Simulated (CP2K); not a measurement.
Worked example: self-consistent single point of Ta2Co (I4/mcm, 6 atoms in the cell) in CP2K.

Method of the run: LDA (Pade form), GPW, DZVP-MOLOPT-SR-GTH basis, GTH-PADE potentials (GTH_POTENTIALS) run with CP2K.

```
CELL_PARAMETERS angstrom
      4.96723     0.00000     0.00000
     -2.48532     4.30076     0.00000
     -1.24095    -2.15038     4.30224
ATOMIC_POSITIONS crystal
  Ta 0.16135 0.66135 0.82270
  Ta 0.83865 0.33865 0.17730
  Ta 0.66135 0.83865 0.50000
  Ta 0.33865 0.16135 0.50000
  Co 0.75000 0.75000 0.00000
  Co 0.25000 0.25000 0.00000
```

Reference input (self-consistent single point, DFT PBEsol, GPW, DZVP-MOLOPT-SR-GTH basis, GTH-PBE potentials (GTH_POTENTIALS)): CUTOFF = 600 Ry; REL_CUTOFF = 40 Ry; SMEAR/METHOD = FERMI_DIRAC; ELECTRONIC_TEMPERATURE = 1160.45 K; KPOINTS/SCHEME = MONKHORST-PACK 6 6 6; GAMMA_CENTERED = T; XC_FUNCTIONAL = PBE:PBESOL; Ta/BASIS_SET = DZVP-MOLOPT-SR-GTH-q13; Ta/POTENTIAL = GTH-PBE-q13; Co/BASIS_SET = DZVP-MOLOPT-SR-GTH-q17; Co/POTENTIAL = GTH-PBE-q17; METHOD = GPW. This run's input differs from it in these lines:

```diff
@@ -43,6 +43,3 @@
     &XC
-      &XC_FUNCTIONAL
-        &PBE
-          PARAMETRIZATION PBESOL
-        &END PBE
+      &XC_FUNCTIONAL PADE
       &END XC_FUNCTIONAL
@@ -81,3 +78,3 @@
       BASIS_SET DZVP-MOLOPT-SR-GTH-q13
-      POTENTIAL GTH-PBE-q13
+      POTENTIAL GTH-PADE-q13
     &END KIND
@@ -85,3 +82,3 @@
       BASIS_SET DZVP-MOLOPT-SR-GTH-q17
-      POTENTIAL GTH-PBE-q17
+      POTENTIAL GTH-PADE-q17
     &END KIND
```

The program printed (abridged):

```
 SCF WAVEFUNCTION OPTIMIZATION

  Step     Update method      Time    Convergence         Total energy    Change
     1 NoMix/Diag. 0.30E+00      -     5.18302571      -526.7446906949 -5.27E+02
     2 Broy./Diag. 0.30E+00      -     0.97931435      -518.1520835720  8.59E+00
     3 Broy./Diag. 0.30E+00      -     0.85129464      -550.8971276946 -3.27E+01
     4 Broy./Diag. 0.30E+00      -     0.09837573      -522.1887468012  2.87E+01
     5 Broy./Diag. 0.30E+00      -     0.09620119      -524.6943847440 -2.51E+00
     6 Broy./Diag. 0.30E+00      -     0.02397177      -524.5366270886  1.58E-01
   [... 5 lines left out ...]
    12 Broy./Diag. 0.30E+00      -     0.00002857      -524.3305628891  2.64E-03
    13 Broy./Diag. 0.30E+00      -     0.00000416      -524.3301442092  4.19E-04
    14 Broy./Diag. 0.30E+00      -     0.00000331      -524.3301039208  4.03E-05
    15 Broy./Diag. 0.30E+00      -     0.00000029      -524.3301085053 -4.58E-06
  *** SCF run converged in    15 steps ***

  Overlap energy of the core charge distribution:               0.00000000120680
  Self energy of the core charge distribution:               -806.01814307201607
  Core Hamiltonian energy:                                    205.52956711658990
  Hartree energy:                                             133.04114719561574
  Exchange-correlation energy:                                -56.87646490032712
  Electronic entropic energy:                                  -0.00621484442227
  Fermi energy:                                                 0.50567288567622

  Total energy:                                              -524.33010850529513
  Total energy (extrapolated to T->0):                       -524.32700108308404

   [... lines left out ...]

 STRESS| Analytical stress tensor [bar]
 STRESS|                        x                   y                   z
 STRESS|      x       -2.62663458076E+05  -7.28779051720E+03   2.07050127157E+00
 STRESS|      y       -7.28779051720E+03  -2.71087029290E+05   3.21060102021E+00
 STRESS|      z        2.07050127157E+00   3.21060102021E+00  -2.58448303833E+05
 STRESS| 1/3 Trace                                            -2.64066263733E+05
```

The run converged in 15 iterations. Against the reference run the pressure goes from -4.32 to -26.41 GPa and the largest force goes from 0.049 to 0.032 eV/Å. The functional and the potentials change together, and the reference pairs PBEsol with potentials made for PBE, so these shifts can't be put down to the functional alone.

The starting cell comes from a database of computed structures (which also holds hypothetical and non-ambient phases and stackings), without a prior relaxation at this level. Spin polarisation is off. Values carry the incompleteness of an atom-centred basis. With a pressure of about -26 GPa the cell is away from its equilibrium volume at this level.

Cost on one core of a shared machine: roughly 2 min.
